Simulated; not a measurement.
A self-consistent single point of InSb (R3m, 2 atoms in the cell) with the unnamed code.

Method: LDA (PW92), default PAW files made with PBE (plane waves; the unnamed code).

```xyz
2
Lattice="0.0000 3.2303 3.2303 3.2303 0.0000 3.2303 3.2303 3.2303 0.0000" Properties=species:S:1:pos:R:3 pbc="T T T"
In     0.0289     0.0289     0.0289
Sb     1.6151     1.6151     1.6151
```

Reference input (self-consistent single point, DFT, LDA (PW92), plane waves, default PAW files made with PBE): basis.ecutwfc = 420 eV; kpoints.mp_grid.grid = 7 7 7; hamiltonian.xc = lda; hamiltonian.pseudopotentials = {kind: paw} (the program's default PAW files); scf.occupations.method = fermi_dirac; scf.occupations.width = 0.01 eV. This run's input differs from it in these lines:

Unnamed-code input:
```diff
@@ -11,3 +11,3 @@
 kpoints:
-  mp_grid: { grid: [7, 7, 7] }
+  mp_grid: { grid: [5, 5, 5] }
 hamiltonian:
@@ -16,3 +16,3 @@
 scf:
-  occupations: { method: fermi_dirac, width: 0.01 }
+  occupations: { method: fermi_dirac, width: 0.05 }
 output:
```

Output (repeated stretches shortened):

```
SCF iter   1: F=—  HF=-11793.099289 eV  |F-HF|=—  |Δ(HF+E_count)|=         —  Δρ=6.61e-3  dr2=1.68e-2  ethr=1.77e-3  ⟨swp⟩=6.2  Hψ=1862  notcnv=0
all-band conjugate gradients solve this SCF's bands
preconditioner: auto → none
SCF iter   2: F=—  HF=-11793.091942 eV  |F-HF|=—  |Δ(HF+E_count)|=   7.35e-3  Δρ=2.19e-3  dr2=1.26e-3  ethr=6.01e-5  ⟨swp⟩=2.3  Hψ=761  notcnv=0
SCF iter   3: F=—  HF=-11793.091884 eV  |F-HF|=—  |Δ(HF+E_count)|=   5.78e-5  Δρ=5.68e-4  dr2=1.03e-4  ethr=4.52e-6  ⟨swp⟩=2.2  Hψ=486  notcnv=0
SCF iter   4: F=—  HF=-11793.091894 eV  |F-HF|=—  |Δ(HF+E_count)|=   9.59e-6  Δρ=1.23e-4  dr2=1.31e-5  ethr=3.68e-7  ⟨swp⟩=2.5  Hψ=501  notcnv=0
SCF iter   5: F=—  HF=-11793.091892 eV  |F-HF|=—  |Δ(HF+E_count)|=   1.65e-6  Δρ=1.70e-5  dr2=2.55e-7  ethr=4.69e-8  ⟨swp⟩=2.0  Hψ=514  notcnv=0
SCF iter   6: F=-11793.091892 eV  HF=-11793.091892 eV  |F-HF|=1.51e-9  |Δ(HF+E_count)|=   1.94e-8  Δρ=3.19e-6  dr2=4.78e-9  ethr=3.57e-10  ⟨swp⟩=6.0  Hψ=1542  notcnv=0
SCF 1 converged in 6 iterations: F = -11793.091892 eV  dr2 = 4.78e-9
Free energy (F): -11793.091892 eV
Internal energy: -11793.090659 eV  (E = F + TS)
E sigma→0 (E₀):  -11793.091276 eV
Entropy (-TS):   -0.001233 eV (-0.616 meV/atom)
Fermi energy:    7.251246 eV
--- Forces (eV/Å), atoms counted from 1 ---
  atom   1  In    -0.20632109    -0.20632109    -0.20632109
  atom   2  Sb     0.20632052     0.20632052     0.20632052
--- Stress (GPa, compression-positive) ---
       -0.004636       0.557061       0.557061
        0.557061      -0.004636       0.557061
        0.557061       0.557061      -0.004636
  P = ⅓ Tr σ = -0.0046 GPa (-0.046 kbar)
  The stress holds the Pulay correction. Without it, at fixed plane waves, as pw.x and ABINIT print it: P = -0.0309 GPa
```

The run converged in 6 iterations. Against the reference run the free energy rises by 23.4 meV/atom, the pressure goes from -0.16 to 0.00 GPa and the largest force hardly changes (0.365 to 0.357 eV/Å).

The starting cell has typed, rounded lattice constants, without a prior relaxation at this level. Its lattice was rescaled by up to half a per cent. One atom was moved a little off its site on purpose. The unnamed code's pressure includes its estimate of the finite-basis (Pulay) stress. The run gives no clean gap (levels at the Fermi energy touch, overlap or are partly filled at this smearing), which alone does not show that the compound is a metal.
